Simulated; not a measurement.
## O on the 1x1 (0001) surface of hcp Ti, one in a 2x1 cell, started at the site 'hollow Ti-Ti-Ti'

The numbers are results of PBE (plane waves to 420 eV, PAW), not measurements.

Slab: 9 atoms, 6.8 Å thick at the start under the adsorbate (thin: gaps and levels are the slab's own); k 6x12x1, smearing 0.1 eV, dipole-corrected; 4 atoms held, the rest relaxed; symmetry of the start imposed; no spin, no spin-orbit, no U, no dispersion correction. At the end it is bonded to 3 Ti. In PBE it is, or lies within 0.03 eV of, the lowest of the starts that converged.

The adsorption energy against ½ O2(g) is -5.72 eV and the work function of the top face comes out as 4.49 eV. The change of the work function comes out as 0.096 eV. The change of the step from the bottom to the top vacuum level, against the clean slab is 0.10 eV and the energy released by relaxation is 2.17 eV. The height of the binding atom over the mean of the host atoms within 0.3 Å of the top one comes out as 0.986 Å and the nearest host atoms of the binding atom is Ti at 1.92 Å, two Ti at 1.93 Å (periodic images of one atom). The largest move of a host atom is 0.24 Å and the cost is around 5 core-minutes (rough).

A negative adsorption energy means that the adsorbate is more stable on the surface than in its reference.
